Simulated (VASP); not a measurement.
# CsSnI3: energy against volume

CsSnI3 (cubic perovskite, Pm-3m, 46.680 Å³/atom and stress up to 0.17 GPa in the relaxed cell, cube axes along x, y and z) under an equal strain ε along all three axes. PBEsol in VASP (plane waves, PAW), 480 eV, 6×6×6 Γ-centred mesh, Gaussian smearing 0.05 eV; ions are relaxed, or left where forces stay under 0.02 eV/Å, within the symmetry of each cell.

Here V stands for volume and E for E less E0.

| volume (Å³/atom) | E less E0 (meV/atom) | pressure (GPa) |
|---|---|---|
| 43.9352 | 6.88 | 1.02 |
| 44.6111 | 3.26 | 0.68 |
| 45.2939 | 0.98 | 0.38 |
| 45.9837 | -0.10 | 0.10 |
| 46.6804 | 0.00 | -0.17 |
| 47.3841 | 1.25 | -0.42 |
| 48.0948 | 3.59 | -0.65 |
| 48.8127 | 6.95 | -0.87 |
| 49.5376 | 11.29 | -1.06 |
| 51.0089 | ? | ? |

Question: Using the third-order Birch-Murnaghan form, a cubic in V^(-2/3), estimate the missing E at V = 51.0089 from the other rows, showing the fit.

Answer: With u = V^(-2/3) - 0.0772, the rows have u = 0.0031141, 0.0023008, 0.0014998, 0.0007108, -0.0000664, -0.0008320, -0.0015862, -0.0023294, -0.0030616. Least squares gives E = -0.045 - 765.7·u + 959592·u² + 19849·u³. Residuals (row less fit): 0.003, -0.013, 0.015, 0.004, -0.010, -0.006, 0.006, 0.005, -0.003; standard error 0.011 (degrees of freedom: 5). Its minimum lies at u = 0.0003990, so V0 = (0.0775990)^(-3/2) = 46.26. There d²E/du² = 1919000 and d³E/du³ = 119100, so B0 = (4/9) × 46.26^(-7/3) × 1919000 × 0.160218 = 17.8 GPa (the last factor turns the table's units into GPa), and B0' = 4 + (2/3) × 0.0775990 × (119100)/1919000 = 4.0. B0' rests on the cubic coefficient alone and has a standard error of 0.1 from these residuals. At the withheld row, u = -0.0044941, so E = -0.045 - 765.7 × (-0.0044941) + 959592 × (-0.0044941)² + 19849 × (-0.0044941)³ = 22.775 meV/atom. The calculation gives 22.66 meV/atom, 0.115 meV/atom below the prediction (0.5 % of the range of E in the table). The row lies outside the fitted rows, so this is an extrapolation. From the scatter of the fitted rows alone, a prediction at this place has a standard error of 0.046 meV/atom, so the miss is 2.5 times that.

This level leaves no gap over 0.05 eV at strain -2.00, -1.50, -1.00 %. The primitive cell can neither tilt nor turn polar against its symmetry, as such crystals can under strain. Spin-orbit coupling is left out, which can shift these values for the heavy elements here. Other structures, which can take over under pressure, weren't tried. The same form fitted to the pressure column gives B0' = 4.4; series where the two differ by over 0.4 aren't shown. CsSnI3 is here the ideal cubic form; the compound distorts at low or room temperature. Rows are the converged runs of the series near zero and its far end, less any whose ions stayed unrelaxed beside relaxed ones; series whose fitted rows scatter by over a few per cent of the range, as at a crossing or softening among them, aren't shown in this form.
